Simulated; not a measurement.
DFT, PBE, plane waves, the program's default PAW files: fcc Cu, atoms displaced, 4 atoms. Basis and mesh were picked for this test and aren't claimed converged.

Input:
```yaml
crystal:
  lattice:
    - [3.615, 0.0, 0.0]
    - [0.0, 3.615, 0.0]
    - [0.0, 0.0, 3.615]
  atoms:
    - { symbol: Cu, position: [0.004751, 0.999414, 0.001307] }
    - { symbol: Cu, position: [0.996967, 0.500822, 0.510135] }
    - { symbol: Cu, position: [0.510636, 0.006328, 0.50275] }
    - { symbol: Cu, position: [0.499845, 0.50071, 0.0011] }
kpoints:
  mp_grid: { grid: [10, 10, 10] }
hamiltonian:
  xc: pbe
  pseudopotentials: { kind: paw }
scf:
  occupations: { method: fermi_dirac, width: 0.1 }
output:
  forces: true
```

The program reports k-points after symmetry: 504, bands at the start: 43, electrons: 76, plane waves at Γ: 925, cutoff (eV): 420, FFT grid: 25×25×25, symmetry operations: 1.

Machine: one whole node, AMD EPYC (Zen 5), 96 cores on 1 socket, no SMT, 12 L3 cache groups.

Wall times, medians of two to five repeats, each run alone on the node (launch to exit). Unless noted, each process is bound to its own block of adjacent cores. The times hold for this build (release build for x86-64 with AVX-512, one process with threads). Scratch files lie in a memory file system.

Started as
```bash
OMP_NUM_THREADS=32 DFT_TIMINGS=1 dft run --backend cpu --threads 32 --max-ram 200GiB --events-out run.ndjson --runs-dir run.runs --progress --plain run.yaml
```
(32 threads) it takes 1.1 s and 6 SCF iterations.

Task: How long does it take after this change: 8 threads, spread over cache groups?

Result: About 2.8 s (3 runs within 1 %): 2.5× as long, on 8 cores in place of 32, so 0.62× the core-time. The largest move is in band solves (diag): 0.67 s to 1.9 s. What the program resolved moves too: eigensolver slots from 32 to 8. Applications of H to a band go from 288921 to 288969. Change in the result: energy under 0.001 meV/atom, forces (largest component) under 0.001 meV/Å.
